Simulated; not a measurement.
For GaSe (P-6m2, No. 187), r²SCAN (PAW) gives:

- equilibrium lattice constant a = 3.772 Å
- lattice parameter c = 16.670 Å
- cohesive energy = 3.38 eV/atom
- band gap = 1.59 eV

Q: What does HSE06 (plane waves, PAW) give for the same quantities?

A: 
- lattice constant a: 3.776 Å (increases by 0.1 %)
- lattice parameter c: 17.846 Å (goes up by 7.1 %)
- cohesive energy: 3.22 eV/atom (drops by 0.16 eV/atom)
- band gap: 2.29 eV (goes up by 0.70 eV)

Changes are worked out from the printed values.

Unless a cell is named, each level is at its own relaxed cell (r²SCAN 25.68, HSE06 27.54 Å³/atom).

Levels without +SOC have no spin–orbit coupling; where heavier elements are present it shifts gaps, mostly down, and can invert bands. Density-functional gaps are differences of (generalised) Kohn–Sham levels.

Caveats: for a layered or molecular solid the relaxed cell lies over 5 % above the published volume, where the minimum can be shallow (r²SCAN, and HSE06 still further above); the cell comes from a level without a dispersion term, which matters for the spacing of layers, chains or molecules (r²SCAN, HSE06). The program's density-functional and Hartree–Fock values are scalar-relativistic unless marked +SOC, with PAW data made under PBE.
